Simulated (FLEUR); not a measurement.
FLEUR run on YPd₃ (Pm-3m, 4 atoms in the cell): self-consistent single point.

Level of theory: FLEUR with PBEsol, all-electron FLAPW (FLEUR), scalar-relativistic valence.

The change in words: lattice scaled by 0.98. Reference geometry:
```yaml
crystal:
  lattice:
    - [4.09992, 0.00000, 0.00000]
    - [0.00000, 4.09992, 0.00000]
    - [0.00000, 0.00000, 4.09992]
  atoms:
    - { symbol: Y, position: [0.00000, 0.00000, 0.00000] }
    - { symbol: Pd, position: [0.50000, 0.50000, 0.00000] }
    - { symbol: Pd, position: [0.00000, 0.50000, 0.50000] }
    - { symbol: Pd, position: [0.50000, 0.00000, 0.50000] }
```

Reference input (self-consistent single point, DFT, PBEsol, all-electron FLAPW (FLEUR), scalar-relativistic valence): Kmax = 3.9 1/bohr; GmaxXC = 15.6 1/bohr; xcFunctional = PBEs; jspins = 1; l_soc = F; mode = gauss; fermiSmearingEnergy = 0.00999582 Htr; mesh (inpgen div1-3) = 7 7 7; inpgen gamma flag = false; Gmax = 15.6 1/bohr; numbands = 0; maxIterBroyd = 15. This run's input differs from it in these lines:

```diff
@@ -3,5 +3,5 @@
 &input film=f /
-7.7477259329 0.0000000000 0.0000000000
-0.0000000000 7.7477259329 0.0000000000
-0.0000000000 0.0000000000 7.7477259329
+7.5927721701 0.0000000000 0.0000000000
+0.0000000000 7.5927721701 0.0000000000
+0.0000000000 0.0000000000 7.5927721701
 1.0
@@ -46,5 +46,5 @@
          <bravaisMatrix>
-            <row-1>    7.7477259328999999     0.0000000000000000     0.0000000000000000</row-1>
-            <row-2>    0.0000000000000000     7.7477259328999999     0.0000000000000000</row-2>
-            <row-3>    0.0000000000000000     0.0000000000000000     7.7477259328999999</row-3>
+            <row-1>    7.5927721700999999     0.0000000000000000     0.0000000000000000</row-1>
+            <row-2>    0.0000000000000000     7.5927721700999999     0.0000000000000000</row-2>
+            <row-3>    0.0000000000000000     0.0000000000000000     7.5927721700999999</row-3>
          </bravaisMatrix>
```

Output, abridged:

```
 Iteration:     1   Distance:      16.16866055 me/bohr^3
 Iteration:     2   Distance:      12.22415278 me/bohr^3
 Iteration:     3   Distance:       4.04151004 me/bohr^3
 Iteration:     4   Distance:       3.51019702 me/bohr^3
 Iteration:     5   Distance:       1.99183311 me/bohr^3
   [... 9 lines left out ...]
 Iteration:    15   Distance:       0.00006129 me/bohr^3
 Iteration:    16   Distance:       0.00004970 me/bohr^3
 Iteration:    17   Distance:       0.00002876 me/bohr^3
 Iteration:    18   Distance:       0.00000521 me/bohr^3
 Run finished successfully
 Stop message:
   Structural relaxation: Done

[file out, last iteration]
             iter=     19
[...]
          total density-effective poten   -3.0314451612E+04
          total charge density-energy d   -5.3309792840E+02
 Updated energy parameters for spin:           1
[...]
 fermi energy and band-weighting factors:

[...]
FERMIE:
          first approx. to ef    (T=0)  :   0.411968 htr   (energy of the highest occ. eigenvalue)
          number of occ. states  (T=0)  :        588
          first approx. to seigv (T=0)  : -19.720386 htr
          sum of weights of occ. states :  29.542274
          sum of semicore charge        :   0.000000 e
          fermi energy=   0.41205 har   work function= -11.21241 ev
          number of valence electrons=  59.00000
     band-weighting factor for spin=    1
   [... lines left out ...]
          total moment                 =     0.00000
 Direct bandgap for spin            1 :    1.1202413671475064E-002  Htr
 ---->    free energy=                    -18517.7178006409 htr
   [... lines left out ...]
      extrapolation for T->0
 ---->    total electron energy=          -18517.7178006409 htr
 ***** TOTAL FORCES ON ATOMS *****
 TOTAL FORCE FOR ATOM TYPE=  1  X=  0.000   Y=  0.000   Z=  0.000
                       FX_TOT= 0.000000 FY_TOT= 0.000000 FZ_TOT= 0.000000
 TOTAL FORCE FOR ATOM TYPE=  2  X=  3.796   Y=  3.796   Z=  0.000
                       FX_TOT= 0.000000 FY_TOT= 0.000000 FZ_TOT= 0.000000
 Structural relaxation: Done
```

The run converged in 18 iterations. FLEUR gives forces in its relaxation mode, with a further iteration, so its stop message speaks of a relaxation. With mode = gauss the program sets the entropy term TS to zero, so the totals that the log calls "free energy" and "extrapolation for T->0" are both the internal energy at this smearing. Against the reference run this energy rises by 4.2 meV/atom.

The starting cell comes from a database of computed structures (which also holds hypothetical and non-ambient phases and stackings), without a prior relaxation at this level. For this run, on top of that: lattice scaled by 0.98. Spin polarisation is off. Values depend on the basis (sphere radii, cutoffs, local orbitals), which need not be converged. The log's line on a gap gives a spacing of levels on this mesh, which the program prints for metals too.

Cost on one core of a shared machine: roughly 80 s.
